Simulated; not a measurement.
Consider a 16-atom cell of Ta(As,P) started in the NbAs type structure, site fractions As 0.875, P 0.125, short-range order -0.14 in the first shell of the mixed sites (0 is random, a negative value favours unlike neighbours), space group P1 at the end. Its start:

```
Ta8As7P
1.0
    1.72259    -1.72287    -5.87898
   -6.89272     0.00017    -0.00074
   -0.00017     6.89089     0.00012
Ta P As
8 1 7
Direct
  0.00491   0.24536   0.74378
  0.00534   0.75727   0.74376
  0.00293   0.24509   0.25855
  0.00283   0.75729   0.25845
  0.49221   0.12427   0.86571
  0.50210   0.62374   0.87885
  0.49159   0.12449   0.38004
  0.50037   0.62317   0.37183
  0.16587   0.04156   0.54126
  0.16883   0.54237   0.54217
  0.16425   0.04098   0.04120
  0.16072   0.54040   0.04015
  0.66844   0.41334   0.16659
  0.66271   0.91964   0.16616
  0.67009   0.41814   0.66774
  0.66481   0.91489   0.66578
```

The mixing enthalpy is taken against the end members in the NbAs type (the form in which both TaAs and TaP crystallise), relaxed in the same cell and mesh.

Method: PBE (plane waves to 420 eV, PAW). Scalar-relativistic, without spin–orbit coupling; the runs are not spin-polarised. Its k-point mesh 5×5×5, Fermi–Dirac width 0.05 eV.

Task: Predict the alloy's volume, bond lengths and mixing enthalpy.

Result: 
| Item | Value |
|---|---|
| volume per atom | 17.37 Å³ |
| As–Ta bonds | 2.625 Å on average, from 2.602 to 2.659 (42) |
| P–Ta bonds | 2.564 Å on average, from 2.553 to 2.573 (6) |
| mixing enthalpy per site of the mixed sublattice | 7 meV |
| departure of the mean lattice parameter from Vegard's line | under 0.15 %, inside the noise of the relaxations |
